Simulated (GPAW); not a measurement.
## One base run on Mg3BO6 (P6_3/m, 20 atoms in the cell) and variants with one or two settings moved

Mg₃BO₆ is taken in the hexagonal space group P6₃/m (No. 176), Pearson symbol hP20. Cell: a = 9.1003 Å, b = 9.1003 Å, c = 3.2062 Å, α = 90.00°, β = 90.00°, γ = 120.00°. Mg on 6h is coordinated by 6 O at 2.008–2.217 Å (octahedral). B on 2d sees 3 O at 1.395 Å (trigonal planar). O1 on 6h is coordinated by 3 Mg at 2.008–2.037 Å (trigonal planar). O2 on 6h is surrounded by 1 B at 1.395 Å and 3 Mg at 2.125–2.217 Å. (Neighbours: up to the widest gap in distance over summed covalent radii, below 1.35, at either atom; cation-cation and far metal-metal contacts left out.)

Base run A: LDA (Perdew-Wang 92), GPAW PAW datasets LDA (gpaw-data 1.0.1) run with GPAW 25.7.0, self-consistent single point.

Its settings: mode = pw; ecut = 900 eV; xc = LDA; kpts = 3 3 6; mesh shift (steps) = 0 0 0; occupations.name = methfessel-paxton; occupations.width = 0.136 eV; occupations.order = 0; nbands = -24; convergence.forces = 0.001 eV/Å; symmetry.symmorphic = false; symmetry.tolerance = 0.0005; maxiter = 150.

The starting cell comes from a database of computed structures (which also holds hypothetical and non-ambient phases and stackings), without a prior relaxation at this level. The run gives no clean gap (levels at the Fermi energy touch, overlap or are partly filled at this smearing), which alone does not show that the compound is a metal. With Mg²⁺, B³⁺ and O²⁻ the formula is short of electrons, which leaves holes in the O 2p states: the atoms sit as in fluoborite, Mg₃(BO₃)(OH,F)₃, but without its hydrogen. All runs are spin-paired, and a magnetic state, not tried here, may lie lower.

ΔF is the free energy per atom less that of run A. 

Run A gave: largest force (eV/Å) 0.531.

Runs:
- B: occupations.width = 0.05 eV
- C: occupations.width = 0.1 eV

Question: What does run C change against A?

Answer: The free energy goes up by 3.2 meV/atom and the largest force hardly changes (0.531 to 0.535 eV/Å).

Question: What does run B change against A?

Answer: The free energy goes up by 6.3 meV/atom and the largest force moves little (0.531 to 0.534 eV/Å).

```
run  ΔF (meV/atom)  largest force (eV/Å)
---  -------------  --------------------
A             0.00                 0.531
B              6.3                 0.534
C              3.2                 0.535
```
